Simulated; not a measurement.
Defect: S vacancy in monolayer GaS, neutral cell. The step: one S atom jumps into the vacancy from a nearby S site; the atom moves 3.48 Å along (0.96, 0.00, 0.00) of the unit cell; the moving atom starts with neighbours Ga at 2.35, Ga at 2.38, Ga at 2.39 Å and ends with Ga at 2.35, Ga at 2.38, Ga at 2.39 Å. DFT values are from the program (plane-wave PAW, 420 eV unless said) in a cell of 36 host sites, spin-restricted, static, with no finite-size correction. The charge state is imposed; whether it is stable for some Fermi level was not computed. Forms of the defect that were not tried may lie lower. For the PBE band: the saddle point's order was not checked, and it lies on a symmetry element of the cell, where a band can be held.

| Level | Forward barrier (eV) | Cost of the band or of the saddle's single point |
|---|---|---|
| CHGNet universal potential (has no charge state), its own band | 0.50 | - |
| PBE, the Γ point alone, band relaxed | 1.52 | around 10 core-minutes (rough) |
| PBE, a 2×2×1 k-point mesh through Γ, same geometries | 1.79 | about 90 core-seconds (a rough figure) |
| r2SCAN at 500 eV, the Γ point alone, same geometries | (withheld) | around 90 core-seconds (rough) |

Some entries are withheld; supply them.


- r2SCAN at 500 eV, the Γ point alone, same geometries, Forward barrier (eV): 1.80

The program is an electronic-structure code.
